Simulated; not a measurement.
A structure of (AlN)6/(GaN)6 wurtzite (0001) superlattice on AlN off equilibrium:

```yaml
crystal:
  lattice:
    - [3.13020, 0.00000, 0.00000]
    - [-1.56510, 2.71083, 0.00000]
    - [0.00000, 0.00000, 31.07797]
  atoms:
    - { symbol: Al, position: [0.33333, 0.66667, 0.00000] }
    - { symbol: N, position: [0.33333, 0.66667, 0.06072] }
    - { symbol: Al, position: [0.66667, 0.33333, 0.08074] }
    - { symbol: N, position: [0.66667, 0.33333, 0.14146] }
    - { symbol: Al, position: [0.33333, 0.66667, 0.16148] }
    - { symbol: N, position: [0.33333, 0.66667, 0.22220] }
    - { symbol: Al, position: [0.66667, 0.33333, 0.24222] }
    - { symbol: N, position: [0.66667, 0.33333, 0.30294] }
    - { symbol: Al, position: [0.33333, 0.66667, 0.32296] }
    - { symbol: N, position: [0.33333, 0.66667, 0.38367] }
    - { symbol: Al, position: [0.66667, 0.33333, 0.40370] }
    - { symbol: N, position: [0.66667, 0.33333, 0.46441] }
    - { symbol: Ga, position: [0.33333, 0.66667, 0.48572] }
    - { symbol: N, position: [0.33333, 0.66667, 0.55034] }
    - { symbol: Ga, position: [0.66667, 0.33333, 0.57165] }
    - { symbol: N, position: [0.66667, 0.33333, 0.63627] }
    - { symbol: Ga, position: [0.33333, 0.66667, 0.65758] }
    - { symbol: N, position: [0.33333, 0.66667, 0.72220] }
    - { symbol: Ga, position: [0.66667, 0.33333, 0.74351] }
    - { symbol: N, position: [0.66667, 0.33333, 0.80812] }
    - { symbol: Ga, position: [0.33333, 0.66667, 0.82943] }
    - { symbol: N, position: [0.33333, 0.66667, 0.89405] }
    - { symbol: Ga, position: [0.66667, 0.33333, 0.91536] }
    - { symbol: N, position: [0.66667, 0.33333, 0.97998] }
```

These are PBE (plane waves to 420 eV, PAW) values and carry that method's errors. Spin–orbit coupling is left out. Its k-point mesh 9×9×1, Fermi–Dirac width 0.01 eV.

### Question
What forces act on the atoms (eV/Å, in the order given), and what is the pressure?

### Answer
```
atom     Fx     Fy      Fz
----  -----  -----  ------
Al1   0.000  0.000  -0.681
N2    0.000  0.000   0.478
Al3   0.000  0.000  -0.463
N4    0.000  0.000   0.462
Al5   0.000  0.000  -0.462
N6    0.000  0.000   0.461
Al7   0.000  0.000  -0.461
N8    0.000  0.000   0.460
Al9   0.000  0.000  -0.460
N10   0.000  0.000   0.473
Al11  0.000  0.000  -0.534
N12   0.000  0.000  -0.052
Ga13  0.000  0.000   0.734
N14   0.000  0.000  -0.510
Ga15  0.000  0.000   0.501
N16   0.000  0.000  -0.499
Ga17  0.000  0.000   0.498
N18   0.000  0.000  -0.497
Ga19  0.000  0.000   0.497
N20   0.000  0.000  -0.496
Ga21  0.000  0.000   0.494
N22   0.000  0.000  -0.521
Ga23  0.000  0.000   0.509
N24   0.000  0.000   0.068
```

Pressure: 3.95 GPa.
